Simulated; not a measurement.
```
CELL_PARAMETERS angstrom
     22.50000     0.00000     0.00000
      0.00000    19.00000     0.00000
      0.00000     0.00000     2.69367
ATOMIC_POSITIONS crystal
  Pd 0.26187 0.50000 0.00000
  Pd 0.31644 0.39088 0.50000
  Pd 0.31644 0.60912 0.50000
  Pd 0.37997 0.28979 0.00000
  Pd 0.37938 0.50000 0.00000
  Pd 0.37997 0.71021 0.00000
  Pd 0.43972 0.39373 0.50000
  Pd 0.43972 0.60627 0.50000
  Pd 0.50000 0.28612 0.00000
  Pd 0.50000 0.50000 0.00000
  Pd 0.50000 0.71388 0.00000
  Pd 0.56028 0.39373 0.50000
  Pd 0.56028 0.60627 0.50000
  Pd 0.62003 0.28979 0.00000
  Pd 0.62062 0.50000 0.00000
  Pd 0.62003 0.71021 0.00000
  Pd 0.68356 0.39088 0.50000
  Pd 0.68356 0.60912 0.50000
  Pd 0.73813 0.50000 0.00000
```

Method: PBE (plane waves to 420 eV, PAW). Mesh 1×1×22. No spin polarisation, so a magnetic state wasn't tested. Isolated but for its images some 11 Å away. A model structure. Symmetry and one short period hold its shape; lower forms weren't sought. Buckling under compression is shut out by symmetry and the short period.

Task: Say what this body is, and give its properties.

Result: Bare Pd wire along [110], 19 atoms a period. An idealised model, cut from the bulk lattice.
```
Quantity                                                       Result
-----------------------------------------------  --------------------
largest distance between nuclei across the axis               10.72 Å
energy over the bulk Pd                                 +504 meV/atom
PBE gap                                          none (under 0.01 eV)
work function (PBE)                                           4.96 eV
axial stiffness dF/dε                                          246 nN
```
